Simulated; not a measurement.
Starting structure for SiH3 on the 1x1 (110) surface of zinc-blende InP (cut with top plane In + P), one in a 2x1 cell, started at the site 'top P'.

Host crystal: zinc-blende InP, with a band gap (PBE, scalar-relativistic without spin-orbit coupling).

```xyz
24
Lattice="8.4287 0.0000 0.0000 0.0000 5.9600 0.0000 0.0000 0.0000 27.5000" Properties=species:S:1:pos:R:3 pbc="T T T"
In     2.1072     3.2797     9.9715
In     6.3215     3.2797     9.9715
P      0.0000     4.5328     9.3145
P      4.2144     4.5328     9.3145
In     0.0000    -0.1360    11.5677
In     4.2144    -0.1360    11.5677
P      2.1072     1.3599    11.6470
P      6.3215     1.3599    11.6470
In     2.1072     2.8716    13.7501
In     6.3215     2.8716    13.7501
P      0.0000     4.3858    13.7499
P      4.2144     4.3858    13.7499
In     0.0000    -0.1360    15.9322
In     4.2144    -0.1360    15.9322
P      2.1072     1.3598    15.8531
P      6.3215     1.3598    15.8531
In     2.1072     3.2796    17.5286
In     6.3215     3.2796    17.5286
P      0.0000     4.5328    18.1854
P      4.2144     4.5328    18.1854
Si     0.0000     4.5328    20.4054
H      1.4000     4.5328    20.9054
H     -0.7000     5.7452    20.9054
H     -0.7000     3.3203    20.9054
```

Computed with PBE (plane waves to 420 eV, PAW).

Set-up: 24 atoms, 8.9 Å thick at the start under the adsorbate (thin: gaps and levels are the slab's own); mesh 3x4x1; 0.01 eV smearing; dipole correction on; 8 atoms held, the rest relaxed; no symmetry held; spin-polarised, no spin-orbit, no U, no dispersion correction. Held atoms (counted from 1): 1, 2, 3, 4, 5, 6, 7, 8.

Problem. Which atoms move most when this structure relaxes, how far, and what energy is gained?

Solution. the energy falls by 0.75 eV. The run ends with a moment of 0.8 μB a cell, a value that depends on the mesh. At the end it is bonded to P. In PBE it is, or lies within 0.03 eV of, the lowest of the starts that converged. Moves over a fifth of the largest (Å, atoms counted from 1):

| atom | Δx | Δy | Δz |
|---|---|---|---|
| H22 | -0.20 | 2.22 | -1.58 |
| H24 | 1.53 | 1.55 | -0.10 |
| Si21 | 0.26 | 1.10 | -0.75 |
| H23 | -0.35 | 0.48 | -0.84 |
| In18 | -0.22 | -0.43 | 0.58 |

Path of the relaxation:

| step | E − E_final (eV) |
|---|---|
| 1 | 0.751 |
| 5 | 0.308 |
| 9 | 0.078 |
| 13 | 0.024 |
| 18 | 0.011 |
| 23 | 0.005 |
| 27 | 0.001 |
| 32 | 0.000 |
